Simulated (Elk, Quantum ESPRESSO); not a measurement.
## Equation of state of bcc Mo (space group 229): energy against volume (Elk, LDA)

```xyz
1
Lattice="-1.5137 1.5137 1.5137 1.5137 -1.5137 1.5137 1.5137 1.5137 -1.5137" Properties=species:S:1:pos:R:3 pbc="T T T"
Mo     0.0000     0.0000     0.0000
```

Method: LDA (PW92), all-electron FP-LAPW, Elk's shipped species files, LAPW+lo basis (Elk 10.2.4). Settings: rgkmax = 9.12; swidth = 0.00183747 Ha; ngridk = 26 26 26; gmaxvr = 14 1/bohr; nxoapwlo = 1; rmtscf = 0.89; maxscl = 100; sphere radii = {Mo: 2.314} bohr. The cell above is the first row's. The rows scale it uniformly. In all rows the k mesh is held. E is the free energy at the stated smearing, counted from the lowest row.

```csv
V (Å^3/atom),E (meV/atom)
13.874,91.27
14.176,47.78
14.478,19.17
14.779,3.28
15.081,0.00
15.383,7.08
15.684,23.79
15.986,49.68
16.287,?
```

Q: Using the third-order Birch-Murnaghan form, a cubic in V^(-2/3), estimate the missing E at V = 16.287 from the other rows, showing the fit.

A: With u = V^(-2/3) - 0.165, the rows have u = 0.008194, 0.005725, 0.003343, 0.001049, -0.001175, -0.003326, -0.005402, -0.007418. Least squares gives E = 0.387 + 1781.02·u + 1135689·u² + 60350·u³. Residuals (row less fit): 0.004, -0.038, 0.135, -0.225, 0.138, 0.056, -0.108, 0.036; standard error 0.162 (degrees of freedom: 4). Its minimum lies at u = -0.000784, so V0 = (0.164216)^(-3/2) = 15.03. There d²E/du² = 2271000 and d³E/du³ = 362100, so B0 = (4/9) × 15.03^(-7/3) × 2271000 × 0.160218 = 290 GPa (the last factor turns the table's units into GPa), and B0' = 4 + (2/3) × 0.164216 × (362100)/2271000 = 4.0. At the withheld row, u = -0.009365, so E = 0.387 + 1781.02 × (-0.009365) + 1135689 × (-0.009365)² + 60350 × (-0.009365)³ = 83.262 meV/atom. The calculation gives 83.32 meV/atom, 0.058 meV/atom above the prediction (0.1 % of the range of E in the table). The row lies outside the fitted rows, so this is an extrapolation. From the scatter of the fitted rows alone, a prediction at this place has a standard error of 0.392 meV/atom, so the miss is 0.1 times that.

Carrying the step between the two nearest rows on in a straight line would have given 75.48, off by 7.84; series whose last step already gives the withheld value aren't shown. The scan was laid around a cell of about the measured size, scaled by a guess for this functional. A plane-wave scan with the same functional (Quantum ESPRESSO, GBRV) gives V0 = 15.06 Å^3/atom and B0 = 291 GPa; a Birch-Murnaghan fit to all rows here lies -0.2 % from it in V0 and 0 % in B0; the two differ in basis, and may differ in potentials and mesh. Spin polarisation is off. Values depend on the basis (sphere radii, cutoffs, local orbitals), which need not be converged. Sphere radii are the same in all rows. Cutoffs and mesh are single choices, not tested for convergence of this quantity. Series with a scatter that would blur these digits, or in which a gap closes, are not shown. Nor are scans whose minimum lies at an end fitted in this form.
